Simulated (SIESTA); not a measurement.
Input and output of a self-consistent single point for CoF2 (Cmm2, 6 atoms in the cell) (SIESTA).

Method: LDA PW92, numerical atomic orbitals DZP, PseudoDojo LDA standard norm-conserving potentials (rewritten from UPF to PSML) run with SIESTA.

```yaml
crystal:
  lattice:
    - [4.62030, 0.00000, 0.00000]
    - [0.00000, 4.62030, 0.00000]
    - [0.00000, 0.00000, 3.18316]
  atoms:
    - { symbol: Co, position: [0.00000, 0.00000, 0.01571], spin: 3.0 }
    - { symbol: Co, position: [0.50000, 0.50000, 0.50000], spin: 3.0 }
    - { symbol: F, position: [0.30434, 0.30434, 0.00000] }
    - { symbol: F, position: [0.69566, 0.69566, 0.00000] }
    - { symbol: F, position: [0.19566, 0.80434, 0.50000] }
    - { symbol: F, position: [0.80434, 0.19566, 0.50000] }
```
(The spins are starting values, not results. They set a ferromagnetic order; rutile CoF2 is an antiferromagnet at low temperature.)

Reference input (self-consistent single point, DFT, LDA PW92, numerical atomic orbitals DZP, PseudoDojo LDA standard norm-conserving potentials (rewritten from UPF to PSML)): XC.functional = LDA; XC.authors = PW92; potentials = PseudoDojo LDA standard; PAO.BasisSize = DZP; PAO.EnergyShift = 0.01 Ry; MeshCutoff = 400 Ry; kgrid.MonkhorstPack = 3 3 4; OccupationFunction = FD; ElectronicTemperature = 0.01 eV; Spin = polarized; DM.InitSpin = [1 +3.00, 2 +3.00, 3 +0.00, 4 +0.00, 5 +0.00, 6 +0.00]; MaxSCFIterations = 150. This run's input differs from it in these lines:

```diff
@@ -52,3 +52,6 @@
 SCF.Mixer.History            8
-SCF.DM.Tolerance             1.0E-04
+SCF.DM.Converge              false
+SCF.H.Converge               false
+SCF.FreeE.Converge           true
+SCF.FreeE.Tolerance          1.0E-12 eV
 Diag.ParallelOverK           true
```

Log, with long lists cut:

```
        iscf     Eharris(eV)        E_KS(eV)     FreeEng(eV)     dDmax    Ef(eV) dHmax(eV)
   scf:    1   -10983.792846   -10982.314861   -10982.320128  0.671315 -1.152316 12.626361
     spin moment: {S} , |S| = {        0.0        0.0    6.05556 }     6.05556
   scf:    2   -10986.238650   -10984.795614   -10984.799916  0.107275 -1.968420 12.510330
     spin moment: {S} , |S| = {        0.0        0.0    6.05556 }     6.05556
   scf:    3   -10917.886650   -10965.805607   -10965.808287  0.697211 -2.568595 28.795722
     spin moment: {S} , |S| = {        0.0        0.0    6.00000 }     6.00000
   [... lines left out ...]
     spin moment: {S} , |S| = {        0.0        0.0    6.00000 }     6.00000
   scf:  148   -10988.145815   -10988.145815   -10988.151628  0.000000 -4.221724  0.000000
     spin moment: {S} , |S| = {        0.0        0.0    6.00000 }     6.00000
   scf:  149   -10988.145815   -10988.145815   -10988.151628  0.000000 -4.221724  0.000000
     spin moment: {S} , |S| = {        0.0        0.0    6.00000 }     6.00000
   scf:  150   -10988.145815   -10988.145815   -10988.151628  0.000000 -4.221724  0.000000
     spin moment: {S} , |S| = {        0.0        0.0    6.00000 }     6.00000
SCF_NOT_CONV: SCF did not converge in maximum number of steps (required).
SCF_NOT_CONV: SCF did not converge in maximum number of steps (required).
Geom step, scf iteration, dDmax, dHmax:    0   150      0.000000     0.000000
Geom step, scf iteration, dDmax, dHmax:    0   150      0.000000     0.000000

ABNORMAL_TERMINATION
ABNORMAL_TERMINATION
Stopping Program from Node:    0
Stopping Program from Node:    0
```

The run ended unconverged after 150 iterations, though the energy had stopped changing in all printed digits: a tolerance of 1.0E-12 eV lies below the rounding error of a total energy this large.

The starting cell comes from a database of computed structures (which also holds hypothetical and non-ambient phases and stackings), without a prior relaxation at this level. Its lattice was rescaled by up to half a per cent. One atom was moved a little off its site on purpose. Values carry the incompleteness of an atom-centred basis.

Cost on one core of a shared machine: roughly 2 min.
